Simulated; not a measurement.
zinc blende GaAs, (110) cell, strained to HgS (held in plane at the lattice of HgS): strain +4.30 and +4.25 % in plane, -1.68 % along the normal after relaxing.

```yaml
crystal:
  lattice:
    - [4.23747, 0.00000, 0.00000]
    - [0.00000, 5.98996, 0.00000]
    - [0.00000, 0.00000, 3.99458]
  atoms:
    - { symbol: Ga, position: [0.00000, 0.00293, 0.00000] }
    - { symbol: As, position: [0.50000, 0.24707, 0.00000] }
    - { symbol: Ga, position: [0.50000, 0.50293, 0.50000] }
    - { symbol: As, position: [0.00000, 0.74707, 0.50000] }
```

Levels used, each named beside its values: PBE (plane waves to 420 eV, PAW); r2SCAN (plane waves to 500 eV, PAW); PBE with spin-orbit coupling (plane waves to 420 eV, PAW); HSE06 (plane waves to 420 eV, PAW); HSE06 with spin-orbit coupling (plane waves to 420 eV, PAW). Geometries and values that name no level are of the first. Values not marked SOC have no spin–orbit coupling; PBE gaps are too small against experiment. Its k-point mesh 7×5×8, Fermi–Dirac width 0.01 eV. HSE06 ran on meshes of its own (5×4×5, 4×3×4); its edges and gaps are taken over the mesh and over extra points off it, mostly where PBE has its edges.

All levels ran on one geometry.

| level | mesh | gap (eV) | valence edge over the mean potential (eV) | conduction edge (eV) |
|---|---|---|---|---|
| PBE | 7×5×8 | under 0.05 | – | – |
| r2SCAN | 7×5×8 | under 0.05 | – | – |
| HSE06 | 5×4×5 | 0.18 | 1.00 | 1.18 |
| PBE+SOC | 7×5×8 | under 0.05 | – | – |
| HSE06+SOC | 4×3×4 | 0.17 | 1.04 | 1.21 |
